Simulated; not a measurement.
Rutile VO2 (high-temperature phase), treated with r²SCAN-D4 (plane waves, PAW).

Settings: plane-wave cutoff 560 eV, 12×12×20 k mesh (along the axes of the cell as run), Fermi–Dirac smearing 0.05 eV, spin-polarised with parallel moments, scalar-relativistic PAW data made under PBE.

Shape and atoms are relaxed at each volume.

Pressure at four volumes; x = ln(V/9.658 Å³). One pressure is withheld.

```
V (Å³/atom)        x  P (GPa)
-----------  -------  -------
9.272        -0.0408        ?
9.465        -0.0202     5.33
9.658         0.0000     0.00
10.045        0.0393    -8.60
```

Question: Pass a parabola P(x) through the three rows shown, estimate the bulk modulus and its pressure derivative near zero pressure, and predict the withheld pressure.

Answer: Slopes between the rows: (0.00 − (5.33))/(0.0000 − (-0.0202)) = -263.86 and (-8.60 − (0.00))/(0.0393 − (0.0000)) = -218.83 GPa. Their difference over the span 0.0595 is c = 45.03/0.0595 = 756.8 GPa, so P(x) = 5.33 + (-263.86)(x − (-0.0202)) + 756.8 (x − (-0.0202))(x − (0.0000)). At the middle row B = −dP/dx = −[-263.86 + 756.8 × 0.0202] = 248.6 GPa, and B′ = dB/dP = 2c/B = 6.1. At x = -0.0408 the parabola gives 11.40 GPa; the run gives 11.37 GPa. The Birch–Murnaghan fit to the energies at all volumes has B0 = 248 GPa and B′ = 5.9.

Note: the magnetic order was assumed, not searched for or taken from measurement; symmetry holds this phase in the static calculation, where it need not be a minimum; the relaxation could not lower the start's symmetry, so the cell can be a saddle point above a distorted one; the bulk modulus comes from volumes at which shape and atoms were relaxed; functionals without U or exact exchange can leave correlated insulators metallic, so the missing gap need not be real.

The program is a code for electronic structure.
